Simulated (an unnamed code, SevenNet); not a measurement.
For SrO2 (I4/mmm, No. 139; cell taken from a computed entry), the machine-learned potential SevenNet-0 (trained on PBE and PBE+U data) gives:

- lattice constant a = 3.580 Å
- lattice parameter c = 6.793 Å

Problem. What does r²SCAN+rVV10 (unnamed code, plane waves, PAW) give for the same quantities?

Solution. 
- lattice constant a: 3.524 Å (drops by 1.6 %)
- lattice parameter c: 6.623 Å (decreases by 2.5 %)

Changes are worked out from the printed values.

Unless a cell is named, each level is at its own relaxed cell (SevenNet-0 14.51, r²SCAN+rVV10 13.71 Å³/atom).

Caveats: the relaxation could not lower the start's symmetry, so the cell can be a saddle point above a distorted one (SevenNet-0). The unnamed code's density-functional and Hartree–Fock values are scalar-relativistic unless marked +SOC, with PAW data made under PBE.
